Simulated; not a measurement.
```yaml
crystal:
  lattice:
    - [16.00000, 0.00000, 0.00000]
    - [0.00000, 15.50000, 0.00000]
    - [0.00000, 0.00000, 6.36191]
  atoms:
    - { symbol: C, position: [0.41005, 0.50000, 0.34039] }
    - { symbol: C, position: [0.41011, 0.50000, 0.58171] }
    - { symbol: C, position: [0.45506, 0.41964, 0.66829] }
    - { symbol: C, position: [0.45503, 0.41959, 0.90961] }
    - { symbol: C, position: [0.45506, 0.58036, 0.66829] }
    - { symbol: C, position: [0.45503, 0.58041, 0.90961] }
    - { symbol: C, position: [0.50000, 0.50000, 0.00016] }
    - { symbol: C, position: [0.50000, 0.50000, 0.24984] }
    - { symbol: C, position: [0.54497, 0.41959, 0.34039] }
    - { symbol: C, position: [0.54494, 0.41964, 0.58171] }
    - { symbol: C, position: [0.54497, 0.58041, 0.34039] }
    - { symbol: C, position: [0.54494, 0.58036, 0.58171] }
    - { symbol: C, position: [0.58989, 0.50000, 0.66829] }
    - { symbol: C, position: [0.58995, 0.50000, 0.90961] }
    - { symbol: H, position: [0.37556, 0.44297, 0.28462] }
    - { symbol: H, position: [0.37556, 0.55703, 0.28462] }
    - { symbol: H, position: [0.34482, 0.50000, 0.63796] }
    - { symbol: H, position: [0.42241, 0.36127, 0.61203] }
    - { symbol: H, position: [0.38994, 0.41727, 0.96538] }
    - { symbol: H, position: [0.48563, 0.36024, 0.96538] }
    - { symbol: H, position: [0.42241, 0.63873, 0.61203] }
    - { symbol: H, position: [0.38994, 0.58273, 0.96538] }
    - { symbol: H, position: [0.48563, 0.63976, 0.96538] }
    - { symbol: H, position: [0.51437, 0.36024, 0.28462] }
    - { symbol: H, position: [0.61006, 0.41727, 0.28462] }
    - { symbol: H, position: [0.57759, 0.36127, 0.63797] }
    - { symbol: H, position: [0.51437, 0.63976, 0.28462] }
    - { symbol: H, position: [0.61006, 0.58273, 0.28462] }
    - { symbol: H, position: [0.57759, 0.63873, 0.63797] }
    - { symbol: H, position: [0.65518, 0.50000, 0.61204] }
    - { symbol: H, position: [0.62444, 0.44297, 0.96538] }
    - { symbol: H, position: [0.62444, 0.55703, 0.96538] }
```

Levels: PBE (plane waves to 420 eV, PAW); r2SCAN (plane waves to 500 eV, PAW); HSE06. Unmarked values and the geometry are of the first. Mesh 1×1×6. No spin polarisation. Periodic along z alone, with about 11 Å of vacuum beside it. A model structure. It keeps the symmetry and period of its start, so it need not be a minimum against all distortions. HSE06 ran on a 1×1×3 mesh and at PBE's edge points. Buckling under compression is shut out by symmetry and the short period.

Question: Say what this body is, and give its properties.

Answer: H-capped diamond nanowire along [111], 14 atoms a period besides the caps. An idealised model, cut from the bulk lattice.
| Property | Value |
|---|---|
| largest distance between nuclei across the axis | 4.97 Å |
| energy over the bulk C and H2 molecule | -388 meV per atom other than the caps |
| PBE gap | 4.97 eV, direct at Γ |
| electron mass along the axis (PBE) | 1.5 mₑ |
| hole mass along the axis (PBE) | 0.74 mₑ |
| valence and conduction edges under the vacuum level (PBE) | 5.85 and 0.88 eV |
| r2SCAN gap at this geometry | 5.61 eV |
| HSE06 gap at this geometry | 5.93 eV |
| axial stiffness dF/dε | 100 nN |
